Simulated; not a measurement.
Start from BaZrO3 in the cubic perovskite structure (space group Pm-3m, No. 221; a = 4.227 Å). Axes: x, y, z lie along the cube axes.

Method: plane-wave PAW DFT at the PBE level (unnamed code 420 eV), no spin-orbit coupling.

Now apply this change: the cell is stretched by 2.40 % along z with no lateral relaxation; the atoms relax in the strained cell.

Question: Predict the stress tensor and what it implies for the stiffness.

Answer: Stress of the strained cell less that of the base (GPa, compression positive):
```
  -1.79    0.00    0.00
   0.00   -1.79    0.00
   0.00    0.00   -6.13
```

Then −Δσ_ii/ε with ε = 0.0240 gives secant stiffness values (nonlinear terms included at this strain): C33 ≈ 256 GPa, C13 ≈ 75 GPa and C23 ≈ 75 GPa.

As a check, the harmonic strain energy −½ V₀ Δσ:ε is 6.9 meV/atom; the computed energy rise is 7.2 meV/atom.

No phonon test of stability was made.
